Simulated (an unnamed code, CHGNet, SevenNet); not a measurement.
# WO3 (P4/nmm, No. 129; high-temperature phase): properties by level of theory

```json
[
 {"level (code)": "CHGNet 0.3.0", "lattice parameter a (Å)": "5.446", "lattice parameter c (Å)": "3.903"},
 {"level (code)": "SevenNet-0", "lattice parameter a (Å)": "5.447", "lattice parameter c (Å)": "3.897"},
 {"level (code)": "SevenNet-l3i5", "lattice parameter a (Å)": "5.446", "lattice parameter c (Å)": "3.902"},
 {"level (code)": "LDA (unnamed code)", "lattice parameter a (Å)": "5.286", "lattice parameter c (Å)": "3.880"},
 {"level (code)": "PBEsol (unnamed code)", "lattice parameter a (Å)": "5.315", "lattice parameter c (Å)": "3.933"}
]
```

The unnamed code's density-functional and Hartree–Fock values are scalar-relativistic unless marked +SOC, with PAW data made under PBE.

Computed values are for the static lattice.

The unnamed code is a first-principles code.
